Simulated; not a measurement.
A structure of fluorite-type NiSi2 (0 0 1) on wurtzite GaN (1 1 0) (film strained to the substrate, faces as cut) off equilibrium:

```
CELL_PARAMETERS angstrom
      5.57456     0.00000    -0.06162
      0.00000     5.24310     0.00587
     -0.76794    -1.27859    26.15938
ATOMIC_POSITIONS crystal
  Ga 0.38737 0.54333 0.03280
  Ga 0.07366 0.04331 0.03239
  N  0.39523 0.90903 0.03659
  N  0.06602 0.41008 0.03598
  Ga 0.90941 0.55457 0.09487
  Ga 0.57985 0.05436 0.09452
  N  0.91205 0.93023 0.09487
  N  0.57689 0.43031 0.09475
  Ga 0.42239 0.56859 0.15613
  Ga 0.09265 0.06824 0.15600
  N  0.42514 0.94384 0.15656
  N  0.09025 0.44376 0.15647
  Ga 0.93565 0.58166 0.21758
  Ga 0.60434 0.08159 0.21747
  N  0.93659 0.95695 0.21738
  N  0.60310 0.45702 0.21726
  Ga 0.44845 0.59554 0.27838
  Ga 0.11593 0.09546 0.27835
  N  0.44856 0.97118 0.27895
  N  0.11594 0.47106 0.27890
  Ga 0.95958 0.61051 0.33955
  Ga 0.62887 0.11076 0.33948
  N  0.96112 0.98604 0.34026
  N  0.62760 0.48610 0.34019
  Ga 0.47067 0.62694 0.40068
  Ga 0.14325 0.12608 0.40048
  N  0.47512 0.00261 0.40166
  N  0.13895 0.50139 0.40163
  Ga 0.98419 0.63870 0.46335
  Ga 0.65515 0.14189 0.46307
  N  0.98788 0.01426 0.46207
  N  0.65178 0.51704 0.46196
  Ga 0.50868 0.65462 0.52628
  Ga 0.16186 0.14483 0.52483
  N  0.50567 0.02937 0.52548
  N  0.16858 0.52415 0.52569
  Ni 0.87388 0.41933 0.75859
  Ni 0.35391 0.90756 0.75971
  Ni 0.32585 0.39372 0.65564
  Ni 0.80053 0.90938 0.65812
  Ni 0.95222 0.44407 0.96146
  Ni 0.43943 0.94289 0.96015
  Ni 0.42242 0.43227 0.85887
  Ni 0.90696 0.93409 0.85817
  Si 0.10003 0.66093 0.70602
  Si 0.59205 0.16463 0.71148
  Si 0.60079 0.63672 0.70644
  Si 0.09879 0.14243 0.70717
  Si 0.67530 0.54550 0.60769
  Si 0.12889 0.04560 0.61421
  Si 0.10675 0.58476 0.59288
  Si 0.57363 0.10256 0.59812
  Si 0.17168 0.69439 0.91270
  Si 0.67552 0.19441 0.91593
  Si 0.68472 0.68071 0.91564
  Si 0.18042 0.18236 0.91294
  Si 0.63799 0.68371 0.81012
  Si 0.13905 0.18498 0.81177
  Si 0.14048 0.65962 0.81146
  Si 0.63842 0.16040 0.80945
```

These are PBE (plane waves to 420 eV, PAW) values and carry that method's errors. No spin–orbit coupling; the runs are not spin-polarised. Its k-point mesh 5×5×1, Fermi–Dirac width 0.05 eV.

### Question
What forces act on the atoms (eV/Å, in the order given), and what is the pressure?

### Answer
```csv
atom,Fx,Fy,Fz
Ga1,0.074,0.129,0.620
Ga2,0.106,0.143,0.652
N3,-0.243,-0.093,-0.352
N4,0.231,-0.068,-0.491
Ga5,-0.093,0.020,-0.084
Ga6,0.034,0.028,-0.062
N7,-0.185,-0.067,-0.602
N8,0.140,-0.094,-0.564
Ga9,-0.078,0.026,-0.054
Ga10,0.084,0.038,-0.037
N11,-0.021,0.061,0.021
N12,-0.011,0.055,0.036
Ga13,0.048,-0.068,-0.058
Ga14,-0.065,-0.053,-0.049
N15,-0.008,0.057,-0.016
N16,0.024,0.048,0.005
Ga17,0.013,-0.054,0.122
Ga18,-0.017,-0.050,0.115
N19,0.013,0.050,-0.070
N20,-0.015,0.056,-0.075
Ga21,0.037,-0.046,0.292
Ga22,-0.006,-0.035,0.264
N23,0.031,0.057,-0.256
N24,-0.023,0.074,-0.264
Ga25,0.079,-0.059,0.274
Ga26,-0.073,-0.040,0.273
N27,0.010,0.014,0.001
N28,0.023,0.068,-0.016
Ga29,0.050,0.011,0.173
Ga30,0.135,0.074,0.192
N31,0.004,0.040,0.184
N32,-0.051,0.043,0.270
Ga33,0.088,-0.366,-0.442
Ga34,-0.336,-0.175,-0.220
N35,0.048,0.543,0.926
N36,-0.190,0.422,-0.149
Ni37,-0.051,-0.392,0.288
Ni38,0.600,0.091,-0.090
Ni39,0.644,-0.525,-0.105
Ni40,0.734,-0.508,0.103
Ni41,-0.252,0.008,0.843
Ni42,-0.109,-0.005,0.841
Ni43,-0.439,-0.084,0.403
Ni44,-0.028,-0.073,0.554
Si45,-0.238,-0.194,-0.025
Si46,0.003,-0.331,-0.186
Si47,-0.180,0.593,0.270
Si48,-0.290,0.228,0.241
Si49,0.119,0.458,-0.425
Si50,-0.417,-0.124,-1.262
Si51,-0.386,0.245,0.022
Si52,0.148,-0.330,-0.678
Si53,-0.007,-0.183,-0.179
Si54,-0.013,-0.144,-0.175
Si55,0.048,0.252,-0.245
Si56,0.099,0.166,-0.242
Si57,0.050,-0.267,-0.082
Si58,0.027,-0.308,-0.110
Si59,0.003,0.336,-0.194
Si60,0.080,0.304,-0.126
```

Pressure: 1.07 GPa.
